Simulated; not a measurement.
(Si)2/(Ge)2 zinc blende (110) superlattice on Ge (the substrate's cell is 0.3 % off cubic on its mesh, so the two in-plane strains differ), space group Pmna.

```yaml
crystal:
  lattice:
    - [4.07765, 0.00000, 0.00000]
    - [0.00000, 5.75065, 0.00000]
    - [0.00000, 0.00000, 7.84944]
  atoms:
    - { symbol: Si, position: [0.00000, 0.00720, 0.00190] }
    - { symbol: Si, position: [0.50000, 0.24280, 0.00190] }
    - { symbol: Si, position: [0.50000, 0.50720, 0.23692] }
    - { symbol: Si, position: [0.00000, 0.74280, 0.23692] }
    - { symbol: Ge, position: [0.00000, 0.99636, 0.48727] }
    - { symbol: Ge, position: [0.50000, 0.25364, 0.48727] }
    - { symbol: Ge, position: [0.50000, 0.49636, 0.75156] }
    - { symbol: Ge, position: [0.00000, 0.75364, 0.75156] }
```

Calculation: PBE (plane waves to 420 eV, PAW). No spin–orbit coupling; PBE gaps are too small against experiment. Its k-point mesh 8×6×4, Fermi–Dirac width 0.01 eV.

List the levels next to the gap at Γ of this cell's own (folded) zone, from the top of the valence band (the table ends after a fixed count of bands, which can cut a degenerate set).


```tsv
band	E − E_v (eV)
v4	-1.484
v3	-0.314
v2	-0.207
v1	0.000
c1	0.382
c2	0.582
c3	0.969
c4	1.651
```
